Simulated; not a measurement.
Output of an unnamed-code run (abridged):

```
WARN dft: RAYON_NUM_THREADS=1 ignored (pool sized by the plan → 1); use --threads N
Pseudopotentials: kind: paw
Pseudopotential: K, paw, valence charge 9
Pseudopotential: Zn, paw, valence charge 12
Pseudopotential: F, paw, valence charge 7
Crystal: 15 atoms, lattice volume = 396.396 Å³
Basis set: ecut = 420.4159175005146 eV, 7791 PW (Γ), exchange–correlation on 60×80×240 points (8 copies of the dense FFT grid, shifted against one another)
Bands: 78, of which v1, the nominal top of the filled ones, is band 63 counted from 1 (62 counted from 0)
Symmetry: 4 space group operations
Space group: Pmm2 (ITA 25), of the structure as read, at distance tolerance 7.3e-5 Å
k-points: 12 of 35
Initial density: superposition of atomic densities (neutral atoms: chi_scale 0, normalization atom)
Initial wavefunctions: pseudopotential atomic-orbital guess
Eigensolver: davidson
Functional: x = pbe(κ = 0.804, μ = 0.2195149727645171), c = pbe(β = 0.06672455060314922)
SCF iter   1: F=—  HF=-21865.020145 eV  |F-HF|=—  |Δ(HF+E_count)|=         —  Δρ=8.12e-2  dr2=3.82e1  ethr=3.10e-3  ⟨swp⟩=7.8  Hψ=4168  notcnv=0  defer=38
all-band conjugate gradients solve this SCF's bands
preconditioner: auto → Resta (q_TF=auto, 2.254 Å⁻¹)
SCF iter   2: F=—  HF=-21855.950585 eV  |F-HF|=—  |Δ(HF+E_count)|=    9.07e0  Δρ=7.24e-2  dr2=3.85e1  ethr=3.10e-3  ⟨swp⟩=4.2  Hψ=2065  notcnv=0  defer=118
preconditioner: auto → LDOS
SCF iter   3: F=—  HF=-21855.976972 eV  |F-HF|=—  |Δ(HF+E_count)|=   2.64e-2  Δρ=3.59e-2  dr2=1.31e1  ethr=3.10e-3  ⟨swp⟩=3.7  Hψ=1917  notcnv=0  defer=83
SCF iter   4: F=—  HF=-21854.044355 eV  |F-HF|=—  |Δ(HF+E_count)|=    1.93e0  Δρ=2.42e-2  dr2=6.83e0  ethr=3.10e-3  ⟨swp⟩=3.1  Hψ=1687  notcnv=0  defer=100
SCF iter   5: F=—  HF=-21853.625085 eV  |F-HF|=—  |Δ(HF+E_count)|=   4.19e-1  Δρ=6.95e-3  dr2=7.31e-1  ethr=3.10e-3  ⟨swp⟩=3.3  Hψ=1205  notcnv=0  defer=93
SCF iter   6: F=—  HF=-21853.584483 eV  |F-HF|=—  |Δ(HF+E_count)|=   4.06e-2  Δρ=3.58e-3  dr2=4.85e-2  ethr=5.80e-4  ⟨swp⟩=2.4  Hψ=1159  notcnv=0  defer=90
SCF iter   7: F=—  HF=-21853.586404 eV  |F-HF|=—  |Δ(HF+E_count)|=   1.92e-3  Δρ=3.56e-3  dr2=1.44e-1  ethr=3.85e-5  ⟨swp⟩=2.0  Hψ=1349  notcnv=0  defer=90
SCF iter   8: F=—  HF=-21853.581192 eV  |F-HF|=—  |Δ(HF+E_count)|=   5.21e-3  Δρ=1.29e-3  dr2=1.21e-2  ethr=3.85e-5  ⟨swp⟩=2.0  Hψ=1169  notcnv=0  defer=91
SCF iter   9: F=—  HF=-21853.581238 eV  |F-HF|=—  |Δ(HF+E_count)|=   4.62e-5  Δρ=4.54e-4  dr2=1.78e-3  ethr=9.58e-6  ⟨swp⟩=1.2  Hψ=845  notcnv=0  defer=91
SCF iter  10: F=—  HF=-21853.581324 eV  |F-HF|=—  |Δ(HF+E_count)|=   8.53e-5  Δρ=3.01e-4  dr2=6.81e-4  ethr=1.41e-6  ⟨swp⟩=1.2  Hψ=846  notcnv=0  defer=91
SCF iter  11: F=—  HF=-21853.581338 eV  |F-HF|=—  |Δ(HF+E_count)|=   1.44e-5  Δρ=1.96e-4  dr2=2.67e-4  ethr=5.41e-7  ⟨swp⟩=1.0  Hψ=843  notcnv=0  defer=91
SCF iter  12: F=—  HF=-21853.581332 eV  |F-HF|=—  |Δ(HF+E_count)|=   6.46e-6  Δρ=1.20e-4  dr2=5.42e-5  ethr=2.12e-7  ⟨swp⟩=1.4  Hψ=848  notcnv=0  defer=91
SCF iter  13: F=—  HF=-21853.581721 eV  |F-HF|=—  |Δ(HF+E_count)|=   3.90e-4  Δρ=4.55e-5  dr2=7.17e-6  ethr=4.30e-8  ⟨swp⟩=2.0  Hψ=1574  notcnv=0  defer=91
SCF iter  14: F=—  HF=-21853.581727 eV  |F-HF|=—  |Δ(HF+E_count)|=   5.24e-6  Δρ=1.64e-5  dr2=9.60e-7  ethr=5.69e-9  ⟨swp⟩=2.0  Hψ=1516  notcnv=0  defer=91
SCF iter  15: F=—  HF=-21853.581727 eV  |F-HF|=—  |Δ(HF+E_count)|=   2.95e-7  Δρ=7.93e-6  dr2=2.45e-7  ethr=7.62e-10  ⟨swp⟩=2.0  Hψ=1489  notcnv=0  defer=91
SCF iter  16: F=-21853.581727 eV  HF=-21853.581727 eV  |F-HF|=2.55e-8  |Δ(HF+E_count)|=   7.26e-8  Δρ=2.80e-6  dr2=2.47e-8  ethr=7.94e-11  ⟨swp⟩=20.2  Hψ=5692  notcnv=0
SCF 1 converged in 16 iterations: F = -21853.581727 eV  dr2 = 2.47e-8
SCF converged after 16 iterations
Free energy (F): -21853.581727 eV
Harris-Foulkes:  -21853.581727 eV  (|F-HF|=2.55e-8)
Internal energy: -21853.390895 eV  (E = F + TS)
E sigma→0 (E₀):  -21853.486311 eV
Entropy (-TS):   -0.190832 eV (-12.722 meV/atom)
Fermi energy:    -0.245850 eV
--- Per-component energies (eV) ---
  E_band       = -1174.798750
  E_kinetic    = 2977.853244
  E_local      = -58271.755961  (includes V_loc(G=0)·N_el)
  E_nonlocal   = 3303.557097
  E_hartree    = 27183.260873
  E_xc         = -1331.644981
  E_vxc        = -1534.022153  (∫ρ·V_xc dr)
  E_paw        = -9892.470587  (= ΣΔE_a)
  E_vpaw       = -2016.967167  (= ΣTr[D̂ρ^β])
  E_aug_tail   = 0.005407  (compensation charges beyond the density's cutoff)
  E_ewald      = 14177.804013
  E_smearing   = -0.190832  (= −TS)
  E_closure    = 0.000000  (closes the sum)
  Σ components = -21853.581727   (vs F -21853.581727, Δ=0.00e0)
--- Forces (eV/Å), atoms counted from 1 ---
  atom   1  K      0.00000000     0.00000000    -1.17182079
  atom   2  K      0.00000000     0.00000000    -0.77987716
  atom   3  K      0.00000000     0.00000000    -0.36952290
  atom   4  Zn     0.00000000     0.00000000    -2.55037462
  atom   5  Zn     0.00000000     0.00000000    -1.52081113
  atom   6  Zn     0.00000000     0.00000000    -0.32157549
  atom   7  F      0.00000000    -0.16172564     0.76070367
  atom   8  F      0.00000000     0.00000000     0.75610302
  atom   9  F      0.00000000     0.16172564     0.76070367
  atom  10  F      0.00000000    -0.15793619     0.80320605
  atom  11  F      0.00000000     0.00000000     0.60062001
  atom  12  F      0.00000000     0.15793619     0.80320605
  atom  13  F      0.00000000     0.01936193     0.79612743
  atom  14  F      0.00000000     0.00000000     0.63719468
  atom  15  F      0.00000000    -0.01936193     0.79612743
  max |Σ_I F_I| component: 9.93e-6 eV/Å
--- Stress (GPa, compression-positive) ---
        2.188578       0.000000       0.000000
        0.000000       1.762962       0.000000
        0.000000       0.000000       0.373760
  P = ⅓ Tr σ = 1.4418 GPa (14.418 kbar)
  The stress holds the Pulay correction. Without it, at fixed plane waves, as pw.x and ABINIT print it: P = 1.2558 GPa
--- Band table (eV; the first three rows and the last of 12) ---
  k-point 0: bands = ["-31.1289", "-28.9559", "-26.9059", "-24.8150", "-24.1928", "-23.9940", "-23.1760", "-22.3341", "-22.1261", "-21.0902", "-19.7280", "-19.5506", "-14.6263", "-14.6076", "-14.5967", "-12.5008", "-12.4635", "-12.4244", "-10.4326", [...]
  k-point 1: bands = ["-31.1285", "-28.9553", "-26.9053", "-24.8167", "-24.1792", "-24.0122", "-23.1762", "-22.3175", "-22.1458", "-21.0913", "-19.7115", "-19.5675", "-14.6077", "-14.6073", "-14.5960", "-12.4811", "-12.4627", "-12.4239", "-10.4223", [...]
  k-point 2: bands = ["-31.1278", "-28.9544", "-26.9044", "-24.8195", "-24.1468", "-24.0517", "-23.1764", "-22.2765", "-22.1918", "-21.0931", "-19.6688", "-19.6110", "-14.6068", "-14.5950", "-14.5774", "-12.4615", "-12.4489", "-12.4232", "-10.4212", [...]
  k-point 11: bands = ["-31.1162", "-28.9381", "-26.8885", "-24.7175", "-24.1453", "-24.0694", "-23.1191", "-22.2760", "-22.2009", "-21.0356", "-19.6821", "-19.6123", "-14.7337", "-14.5958", "-14.5746", "-12.5366", "-12.4815", "-12.4647", [...]
```

The structure:

```
CELL_PARAMETERS angstrom
      4.04216     0.00000     0.00000
      0.00000     5.71647     0.00000
      0.00000     0.00000    17.15490
ATOMIC_POSITIONS crystal
  K  0.00000 0.46569 0.37488
  K  0.00000 0.96569 0.54171
  K  0.00000 0.46569 0.70854
  Zn 0.50000 0.96569 0.37488
  Zn 0.50000 0.46569 0.54171
  Zn 0.50000 0.96569 0.70854
  F  0.50000 0.21569 0.29146
  F  0.00000 0.96569 0.37488
  F  0.50000 0.71569 0.29146
  F  0.50000 0.71569 0.45830
  F  0.00000 0.46569 0.54171
  F  0.50000 0.21569 0.45830
  F  0.50000 0.21569 0.62513
  F  0.00000 0.96569 0.70854
  F  0.50000 0.71569 0.62513
```

### Question
Write an input that gives this output.

### Answer
Other spellings and defaults could give the same log, and not every line can be read from it. The input that was run (DFT, PBE, plane waves, PAW files):

Unnamed-code input:
```yaml
crystal:
  lattice:
    - [4.042158, 0.000000, 0.000000]
    - [0.000000, 5.716475, 0.000000]
    - [0.000000, 0.000000, 17.154900]
  atoms:
    - { symbol: K, position_ang: [0.000000, 2.662088, 6.430995] }
    - { symbol: K, position_ang: [0.000000, 5.520326, 9.292998] }
    - { symbol: K, position_ang: [0.000000, 2.662088, 12.154899] }
    - { symbol: Zn, position_ang: [2.021079, 5.520326, 6.430995] }
    - { symbol: Zn, position_ang: [2.021079, 2.662088, 9.292998] }
    - { symbol: Zn, position_ang: [2.021079, 5.520326, 12.154899] }
    - { symbol: F, position_ang: [2.021079, 1.232969, 5.000001] }
    - { symbol: F, position_ang: [0.000000, 5.520326, 6.430995] }
    - { symbol: F, position_ang: [2.021079, 4.091207, 5.000001] }
    - { symbol: F, position_ang: [2.021079, 4.091207, 7.862005] }
    - { symbol: F, position_ang: [0.000000, 2.662088, 9.292998] }
    - { symbol: F, position_ang: [2.021079, 1.232969, 7.862005] }
    - { symbol: F, position_ang: [2.021079, 1.232969, 10.724008] }
    - { symbol: F, position_ang: [0.000000, 5.520326, 12.154899] }
    - { symbol: F, position_ang: [2.021079, 4.091207, 10.724008] }
basis:
  ecutwfc: 30.9 Ry
kpoints:
  mp_grid: { grid: [7, 5, 1] }
hamiltonian:
  xc: pbe
  pseudopotentials: { paw: { folder: ./paw }, kind: paw }
scf:
  occupations: { method: fermi_dirac, width: 0.0073 Ry }
output:
  forces: true
  eigenvalues: true
  stress: true
```

The starting cell comes from a database of computed structures (which also holds hypothetical and non-ambient phases and stackings), without a prior relaxation at this level. The slab is cut from that crystal, and its faces are unrelaxed. Its lattice was rescaled in the plane by a random factor within 2.5 % of one. Spin polarisation is off, though cut faces can carry moments; the slab shows no gap. The two faces of this cut differ, and no dipole correction was used. Forces in this geometry exceed 1 eV/Å.

The unnamed code is a program for electronic structure.
